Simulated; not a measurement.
Cell and atoms of amorphous Si$_{20}$O$_{32}$C$_{6}$H$_{16}$: The frame is taken from the quench, at a set temperature of 300 K (mean kinetic temperature of the stretch 335 K), run with the CHGNet potential and a short-range wall. O atoms were pushed apart under 1.9 Å during the dynamics, to hinder bonds among them. The volume is set by the preparation, not predicted. It is a model cell: composition and starting density were chosen by hand, and all elements were melted together. Levels lie close to the Fermi energy in this frame, and no moments were tried. The stretch lasted under a few ps.

```yaml
crystal:
  lattice:
    - [10.23396, 0.00000, 0.00000]
    - [0.00000, 10.23396, 0.00000]
    - [0.00000, 0.00000, 10.23396]
  atoms:
    - { symbol: Si, position: [0.11189, 0.65926, 0.48794] }
    - { symbol: Si, position: [0.30585, 0.82941, 0.63390] }
    - { symbol: Si, position: [0.46633, 0.12748, 0.50830] }
    - { symbol: Si, position: [0.32957, 0.20841, 0.77668] }
    - { symbol: Si, position: [0.10855, 0.24612, 0.24959] }
    - { symbol: Si, position: [0.51514, 0.59498, 0.21319] }
    - { symbol: Si, position: [0.89196, 0.81746, 0.60597] }
    - { symbol: Si, position: [0.59238, 0.56112, 0.62531] }
    - { symbol: Si, position: [0.25476, 0.44456, 0.92775] }
    - { symbol: Si, position: [0.88223, 0.12336, 0.56158] }
    - { symbol: Si, position: [0.67202, 0.25914, 0.02707] }
    - { symbol: Si, position: [0.33670, 0.07879, 0.33775] }
    - { symbol: Si, position: [0.53556, 0.85542, 0.07701] }
    - { symbol: Si, position: [0.94525, 0.76748, 0.90167] }
    - { symbol: Si, position: [0.80367, 0.49770, 0.16003] }
    - { symbol: Si, position: [0.76189, 0.32610, 0.75785] }
    - { symbol: Si, position: [0.39430, 0.12303, 0.10873] }
    - { symbol: Si, position: [0.78011, 0.98316, 0.98087] }
    - { symbol: Si, position: [0.43818, 0.67740, 0.86219] }
    - { symbol: Si, position: [0.99522, 0.44868, 0.91209] }
    - { symbol: O, position: [0.65767, 0.31692, 0.87940] }
    - { symbol: O, position: [0.78010, 0.13751, 0.02652] }
    - { symbol: O, position: [0.54313, 0.77196, 0.93469] }
    - { symbol: O, position: [0.34981, 0.77940, 0.78033] }
    - { symbol: O, position: [0.82937, 0.65533, 0.95200] }
    - { symbol: O, position: [0.11890, 0.37024, 0.99335] }
    - { symbol: O, position: [0.73714, 0.35207, 0.13665] }
    - { symbol: O, position: [0.97826, 0.75413, 0.48885] }
    - { symbol: O, position: [0.36552, 0.20124, 0.61757] }
    - { symbol: O, position: [0.76570, 0.20895, 0.65985] }
    - { symbol: O, position: [0.18053, 0.92593, 0.65666] }
    - { symbol: O, position: [0.74376, 0.78466, 0.54442] }
    - { symbol: O, position: [0.11819, 0.38283, 0.33308] }
    - { symbol: O, position: [0.50551, 0.56517, 0.76050] }
    - { symbol: O, position: [0.11951, 0.50075, 0.80807] }
    - { symbol: O, position: [0.05386, 0.52082, 0.57790] }
    - { symbol: O, position: [0.50280, 0.75737, 0.20100] }
    - { symbol: O, position: [0.90608, 0.35165, 0.82388] }
    - { symbol: O, position: [0.25307, 0.70268, 0.55945] }
    - { symbol: O, position: [0.91979, 0.90854, 0.97015] }
    - { symbol: O, position: [0.19044, 0.14829, 0.36482] }
    - { symbol: O, position: [0.91734, 0.76175, 0.74679] }
    - { symbol: O, position: [0.48971, 0.55989, 0.36884] }
    - { symbol: O, position: [0.70979, 0.46644, 0.68434] }
    - { symbol: O, position: [0.16139, 0.73382, 0.23247] }
    - { symbol: O, position: [0.68388, 0.91814, 0.08632] }
    - { symbol: O, position: [0.88738, 0.98011, 0.62272] }
    - { symbol: O, position: [0.83256, 0.70404, 0.27040] }
    - { symbol: O, position: [0.17703, 0.16396, 0.77627] }
    - { symbol: O, position: [0.42613, 0.96861, 0.06174] }
    - { symbol: O, position: [0.53510, 0.20509, 0.09264] }
    - { symbol: O, position: [0.34223, 0.35825, 0.83101] }
    - { symbol: C, position: [0.34172, 0.58046, 0.99917] }
    - { symbol: C, position: [0.64045, 0.73005, 0.60764] }
    - { symbol: C, position: [0.49821, 0.48488, 0.48289] }
    - { symbol: C, position: [0.15457, 0.65517, 0.31516] }
    - { symbol: C, position: [0.88281, 0.54669, 0.01218] }
    - { symbol: C, position: [0.41295, 0.51173, 0.09814] }
    - { symbol: H, position: [0.13826, 0.18062, 0.85852] }
    - { symbol: H, position: [0.37724, 0.42343, 0.14072] }
    - { symbol: H, position: [0.66367, 0.55805, 0.19152] }
    - { symbol: H, position: [0.56814, 0.80427, 0.63819] }
    - { symbol: H, position: [0.06203, 0.71764, 0.94850] }
    - { symbol: H, position: [0.75554, 0.71827, 0.32590] }
    - { symbol: H, position: [0.26523, 0.65718, 0.02034] }
    - { symbol: H, position: [0.39387, 0.91342, 0.55443] }
    - { symbol: H, position: [0.39901, 0.47302, 0.52752] }
    - { symbol: H, position: [0.12922, 0.47668, 0.30337] }
    - { symbol: H, position: [0.06795, 0.44132, 0.51607] }
    - { symbol: H, position: [0.90573, 0.71967, 0.32784] }
    - { symbol: H, position: [0.73080, 0.95830, 0.84997] }
    - { symbol: H, position: [0.16327, 0.98589, 0.72852] }
    - { symbol: H, position: [0.52482, 0.38906, 0.45354] }
    - { symbol: H, position: [0.09697, 0.50099, 0.70295] }
```

Method: PBE, scalar-relativistic without spin-orbit coupling (plane waves to 420 eV, PAW). Sampling: the zone centre alone; Fermi-Dirac width 0.02 eV; no spin polarisation. One k-point is coarse where levels lie close to the Fermi energy, as here: forces can move by some tenths of an eV/Å on a denser mesh.

Q: What static pressure (without the ions' kinetic part) does the frame have on this sampling and cutoff?

A: 1.42 GPa

Q: Give the DFT forces beside those of the CHGNet potential, and the mean absolute difference of the components.

A: 
| atom | Fx | Fy | Fz | Fx CHGNet | Fy CHGNet | Fz CHGNet |
|---|---|---|---|---|---|---|
| Si1 | 0.04 | 0.32 | 2.56 | 0.49 | -0.77 | 0.90 |
| Si2 | -0.21 | 1.43 | 1.95 | -0.67 | 0.91 | 1.16 |
| Si3 | 0.86 | 0.41 | 0.99 | 0.08 | 0.22 | 0.50 |
| Si4 | 1.54 | -0.91 | 0.43 | 1.26 | -0.33 | -0.89 |
| Si5 | 0.46 | -1.35 | 0.77 | 0.53 | -0.80 | 0.68 |
| Si6 | -2.19 | -0.11 | 0.98 | 0.00 | 0.63 | 0.77 |
| Si7 | -2.22 | 1.95 | -1.11 | -1.11 | 1.58 | -0.75 |
| Si8 | 1.00 | -0.82 | 1.25 | 0.86 | -0.80 | 0.61 |
| Si9 | -2.19 | -0.01 | -1.69 | -2.13 | -0.44 | -0.97 |
| Si10 | -0.88 | 2.19 | -0.20 | -0.56 | 1.73 | -0.38 |
| Si11 | -0.17 | -1.62 | 0.76 | 0.05 | -1.00 | 0.73 |
| Si12 | -1.40 | 0.70 | -0.72 | -0.62 | 0.27 | -0.74 |
| Si13 | 0.84 | -0.43 | -1.29 | 0.50 | -0.56 | -0.62 |
| Si14 | -2.63 | -0.19 | 0.76 | -1.14 | -0.28 | 0.60 |
| Si15 | 0.74 | -0.89 | 0.50 | 0.24 | -0.11 | 0.92 |
| Si16 | -1.27 | 3.99 | 0.31 | -0.69 | 3.58 | 0.07 |
| Si17 | 0.72 | 0.00 | -1.04 | 0.16 | -0.09 | 0.37 |
| Si18 | -0.95 | 1.33 | -0.19 | -0.52 | 1.09 | -0.18 |
| Si19 | 0.70 | -2.24 | -0.40 | 0.72 | -1.84 | -0.46 |
| Si20 | 0.97 | -0.99 | 0.40 | 0.67 | -0.45 | 0.08 |
| O21 | -0.16 | -0.60 | 0.50 | -0.26 | -0.53 | 0.58 |
| O22 | 0.43 | -0.46 | -0.88 | 0.26 | -0.38 | -0.73 |
| O23 | 0.06 | 0.14 | 1.51 | 0.03 | 0.05 | 1.19 |
| O24 | -0.47 | 0.37 | -0.62 | -0.26 | 0.12 | -0.28 |
| O25 | 1.11 | 1.53 | 0.04 | 0.18 | 0.25 | 0.02 |
| O26 | 0.65 | 0.64 | 0.26 | 0.66 | 0.47 | 0.14 |
| O27 | 0.09 | 0.34 | 0.31 | -0.06 | 0.42 | -0.12 |
| O28 | 1.64 | -0.07 | 0.52 | 0.77 | 0.23 | 0.46 |
| O29 | 0.56 | -0.41 | 0.17 | 0.19 | 0.24 | 0.56 |
| O30 | 1.18 | -2.34 | -1.46 | 0.64 | -1.68 | -1.09 |
| O31 | -0.63 | -0.51 | -0.29 | -0.55 | -0.30 | -0.17 |
| O32 | 0.82 | -0.10 | 0.02 | -0.44 | -0.42 | 0.25 |
| O33 | 0.03 | 0.54 | 0.80 | -0.06 | 0.67 | 0.38 |
| O34 | -1.73 | 1.73 | 1.18 | -1.47 | 1.49 | 1.39 |
| O35 | -0.66 | 0.65 | -0.06 | 0.08 | 0.45 | 0.37 |
| O36 | 1.24 | -0.14 | -3.12 | 0.80 | -0.61 | -2.01 |
| O37 | 0.73 | -0.12 | -0.38 | 0.55 | -0.06 | -0.40 |
| O38 | 0.46 | -0.27 | -0.45 | 0.06 | -0.43 | -0.41 |
| O39 | -2.00 | -1.63 | -1.54 | -1.17 | -0.91 | -0.80 |
| O40 | 0.89 | 0.11 | 0.28 | 0.51 | 0.00 | 0.25 |
| O41 | -0.49 | 0.26 | -1.13 | -0.18 | 0.16 | -0.70 |
| O42 | 0.77 | -0.52 | 0.22 | 0.48 | -0.45 | 0.42 |
| O43 | 0.33 | 1.27 | -1.46 | -0.22 | 0.85 | -0.40 |
| O44 | 1.33 | -1.66 | -0.45 | 1.01 | -1.35 | -0.39 |
| O45 | 0.24 | 2.26 | -1.67 | 0.26 | 1.22 | -1.46 |
| O46 | -1.16 | -1.08 | 1.14 | -0.83 | -0.94 | 0.88 |
| O47 | 0.26 | -2.11 | 0.23 | 0.30 | -2.13 | 0.23 |
| O48 | -0.95 | 0.16 | -0.39 | -1.00 | -0.31 | -0.65 |
| O49 | -1.20 | -0.59 | -1.17 | -0.33 | -0.38 | -0.93 |
| O50 | 0.05 | -0.14 | 0.34 | -0.05 | -0.01 | 0.04 |
| O51 | 0.12 | 0.12 | -0.32 | 0.15 | 0.20 | -0.45 |
| O52 | 0.01 | 0.33 | 0.03 | 0.04 | -0.27 | -0.09 |
| C53 | -1.37 | 1.57 | -2.69 | -0.84 | 1.30 | -1.60 |
| C54 | -0.49 | 0.66 | 0.13 | 0.35 | 0.43 | -0.29 |
| C55 | -0.72 | 0.57 | 0.70 | -0.95 | 0.50 | 0.74 |
| C56 | -0.13 | -3.32 | 0.35 | -0.51 | -1.28 | 1.11 |
| C57 | -0.07 | -0.19 | -0.89 | 0.65 | 0.50 | -0.73 |
| C58 | 1.53 | 0.81 | 2.11 | 0.34 | 0.56 | -0.07 |
| H59 | -0.77 | 0.17 | 1.37 | -0.89 | 0.26 | 1.34 |
| H60 | -0.32 | -1.05 | 0.18 | -0.54 | -1.07 | 0.04 |
| H61 | 0.18 | 0.41 | 0.00 | -0.22 | 0.39 | -0.08 |
| H62 | 0.20 | -0.13 | 0.02 | 0.31 | 0.29 | -0.13 |
| H63 | 1.91 | -0.51 | 0.27 | 1.17 | -0.35 | 0.13 |
| H64 | 0.44 | 0.17 | -0.05 | 0.19 | 0.00 | -0.08 |
| H65 | 0.28 | -0.12 | 0.70 | 0.44 | -0.27 | 0.35 |
| H66 | 0.62 | -0.33 | -0.02 | 0.66 | -0.22 | -0.02 |
| H67 | 0.18 | 0.14 | -0.41 | 0.34 | 0.38 | -0.55 |
| H68 | 0.17 | 0.07 | -0.49 | 0.03 | -0.25 | -0.02 |
| H69 | -0.24 | 1.10 | 1.00 | -0.22 | 1.27 | 0.98 |
| H70 | 0.18 | 0.18 | 0.33 | 0.58 | 0.11 | 0.43 |
| H71 | -0.49 | 0.35 | -0.50 | -0.40 | 0.35 | -0.40 |
| H72 | 0.37 | 0.30 | -0.14 | 0.26 | 0.19 | -0.03 |
| H73 | 0.72 | -1.58 | 0.06 | 0.86 | -1.46 | 0.05 |
| H74 | 0.48 | 0.26 | 0.81 | 0.19 | 0.20 | 0.36 |
(forces in eV/Å)
Mean absolute difference 0.357 eV/Å against an r.m.s. DFT component of 1.03 eV/Å.
